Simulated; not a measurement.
System: antifluorite K2O. Method: LC-ωPBE (PAW).

Run with plane-wave cutoff 460 eV, 8×8×8 k mesh, Fermi–Dirac smearing 0.01 eV, scalar-relativistic PAW data made under PBE.

Pressure at four volumes; x = ln(V/21.718 Å³). One pressure is withheld.

| V (Å³/atom) | x | P (GPa) |
|---|---|---|
| 20.632 | -0.0513 | ? |
| 21.294 | -0.0197 | 0.634 |
| 21.718 | 0.0000 | -0.029 |
| 22.804 | 0.0488 | -1.440 |

**Question.** Pass a parabola P(x) through the three rows shown, estimate the bulk modulus and its pressure derivative near zero pressure, and predict the withheld pressure.

**Answer.** Slopes between the rows: (-0.029 − (0.634))/(0.0000 − (-0.0197)) = -33.65 and (-1.440 − (-0.029))/(0.0488 − (0.0000)) = -28.91 GPa. Their difference over the span 0.0685 is c = 4.74/0.0685 = 69.2 GPa, so P(x) = 0.634 + (-33.65)(x − (-0.0197)) + 69.2 (x − (-0.0197))(x − (0.0000)). At the middle row B = −dP/dx = −[-33.65 + 69.2 × 0.0197] = 32.3 GPa, and B′ = dB/dP = 2c/B = 4.3. At x = -0.0513 the parabola gives 1.810 GPa; the run gives 1.821 GPa. The Birch–Murnaghan fit to the energies at all volumes has B0 = 32.3 GPa and B′ = 4.4.

The program is a first-principles code.
